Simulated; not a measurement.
This input is the reference run, Mg2Ge in the anti-fluorite structure (space group Fm-3m, No. 225), computed with an electronic-structure code, PBE, PAW, cutoff 420 eV, scalar-relativistic without spin-orbit coupling:

Input:
```yaml
crystal:
  lattice:
    - [0, 3.2106242604, 3.2106242604]
    - [3.2106242604, 0, 3.2106242604]
    - [3.2106242604, 3.2106242604, 0]
  atoms:
    - { symbol: Ge, position: [0, 0, 0] }
    - { symbol: Mg, position: [0.25, 0.25, 0.25] }
    - { symbol: Mg, position: [0.75, 0.75, 0.75] }
basis: { ecutwfc: 420, ecutrho_ratio: 4, xc_grid: 2, fft_grid_basis: typed }
kpoints: { mp_grid: { grid: [9, 9, 9] } }
hamiltonian:
  xc: pbe
  dispersion: none
  pseudopotentials: { kind: paw }
scf: { occupations: { method: fermi_dirac, width: 0.05 }, convergence: { dr2_threshold: 0.0000000003 } }
output: { forces: true, stress: true }
```

Q: Write the input for this change: uniaxial stress, 2 GPa compression along x; all other stress components relax to zero.

A: 
Input:
```yaml
crystal:
  lattice:
    - [0, 3.2106242604, 3.2106242604]
    - [3.2106242604, 0, 3.2106242604]
    - [3.2106242604, 3.2106242604, 0]
  atoms:
    - { symbol: Ge, position: [0, 0, 0] }
    - { symbol: Mg, position: [0.25, 0.25, 0.25] }
    - { symbol: Mg, position: [0.75, 0.75, 0.75] }
basis: { ecutwfc: 420, ecutrho_ratio: 4, xc_grid: 2, fft_grid_basis: typed }
kpoints: { mp_grid: { grid: [9, 9, 9] } }
hamiltonian:
  xc: pbe
  dispersion: none
  pseudopotentials: { kind: paw }
scf: { occupations: { method: fermi_dirac, width: 0.05 } }
relax: { f_tol: 0.005, max_steps: 50, cell: { stress_tol: 0.01, sigma_target: [2, 0, 0, 0, 0, 0] } }
output: { forces: true, stress: true }
checkpoint: { write: state.ck, write_every: 1000 }
```
This is the input that was run.

Load acts through the strain it causes; cell and atoms are relaxed under it. sigma_target is in GPa, compression positive, in the order xx, yy, zz, yz, xz, xy. Stability under load was not tested beyond the relaxation. All final runs are without spin polarisation. Gaps under 0.05 eV, about the width of the smearing, are given as zero.
